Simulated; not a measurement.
A structure of HfO2-1T on HfO2-1T off equilibrium:

```yaml
crystal:
  lattice:
    - [3.24211, 0.00000, 0.00000]
    - [-1.62105, 2.80775, 0.00000]
    - [0.00000, 0.00000, 26.11000]
  atoms:
    - { symbol: O, position: [0.66667, 0.33333, 0.34470] }
    - { symbol: Hf, position: [0.00000, 0.00000, 0.39075] }
    - { symbol: O, position: [0.33333, 0.66667, 0.43681] }
    - { symbol: O, position: [0.50000, 0.66667, 0.56319] }
    - { symbol: Hf, position: [0.16667, 0.00000, 0.60925] }
    - { symbol: O, position: [0.83333, 0.33333, 0.65530] }
```

Computed with PBE+D3(BJ) (plane waves to 420 eV, PAW). No spin–orbit coupling. Its k-point mesh 12×12×1, Fermi–Dirac width 0.01 eV. A dipole correction is on.

**Question.** What forces act on the atoms (eV/Å, in the order given)?

**Answer.** 
```
atom      Fx     Fy      Fz
----  ------  -----  ------
O1    -0.001  0.000   3.408
Hf2   -0.001  0.000   0.038
O3    -0.007  0.000  -3.396
O4     0.007  0.000   3.396
Hf5    0.001  0.000  -0.038
O6     0.001  0.000  -3.408
```
